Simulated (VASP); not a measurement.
# Cu3Au: stress against strain

Cu3Au (L1_2, Pm-3m, 12.805 Å³/atom and stress up to 0.07 GPa in the relaxed cell, cube axes along x, y and z) under a strain ε along a cube axis (axis z), the other axes held. PBEsol in VASP (plane waves, PAW), 480 eV, 12×12×12 Γ-centred mesh, Methfessel-Paxton smearing 0.10 eV; ions are relaxed, or left where forces stay under 0.02 eV/Å, within the symmetry of each cell. Stress is positive for a compressed cell.

Here s stands for strain and y for stress zz.

```csv
strain (%),stress zz (GPa)
-1.50,3.38
-1.00,2.27
-0.50,1.15
0.00,0.07
0.50,-1.11
1.00,-2.13
1.50,-3.13
3.00,?
```

Q: Fit y against s with a straight line, and predict the withheld value at s = 3.00.

A: Means: s 0, y 0.071. About the means, the sum of products is -15.295 and the sum of squares of s is 7.0000; the slope is their ratio. Least squares gives y = 0.071 - 2.1850·s. Residuals (row less fit): 0.031, 0.014, -0.014, -0.001, -0.089, -0.016, 0.076; standard error 0.055 (degrees of freedom: 5). The slope gives the elastic constant C11 = about 220 GPa. At the withheld row, y = 0.071 - 2.1850 × 3.0 = -6.484 GPa. The calculation gives -5.76 GPa, 0.724 GPa above the prediction (7.9 % of the range of y in the table). The row lies outside the fitted rows, so this is an extrapolation. From the scatter of the fitted rows alone, a prediction at this place has a standard error of 0.086 GPa, so the miss is 8.4 times that.

A polynomial of degree 2 through the 12 other runs of the series gives -5.85 there, so most of the miss is curvature that the fit leaves out. In a metal these values are sensitive to mesh and smearing; energies are taken to zero smearing, stresses follow the free energy. Spin-orbit coupling is left out, which can shift these values for the heavy elements here. Rows are the converged runs of the series near zero and its far end, less any whose ions stayed unrelaxed beside relaxed ones; series whose fitted rows scatter by over a few per cent of the range, as at a crossing or softening among them, aren't shown in this form. Most that stay on the fit to the last digits aren't either.
